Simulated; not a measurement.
Structures of equal composition on the (100) surface of rock-salt TiC: Sc on all Ti sites of the second plane; Sc on all Ti sites of the top plane. The slabs share one bottom face, and each structure is named by its start. These are constructed structures in small cells; real faces may alloy, dewet or reconstruct in larger ones, and not all known structures of the face are among them. Slabs of about 13 Å with all that they carry, Fermi-Dirac smearing of 0.1 eV. Bottom of the slabs: a bare face, its two planes held. Relaxed from the named starts with such symmetry as they have, on meshes of like density; energies extrapolated to zero smearing; no spin-orbit coupling, no U. Spin-polarised runs, if any, are marked in brackets, and their order is one that fits the cell; the others ran without spin.

Host crystal: rock-salt TiC, a metal or without a clear band gap (PBE).

These are PBE (plane waves to 420 eV, PAW) values and carry that method's errors.

Task: Order them by energy per 1x1 cell (lowest first) at the level PBE.

Result: Sc on all Ti sites of the top plane (0.000 eV), Sc on all Ti sites of the second plane (0.396 eV)
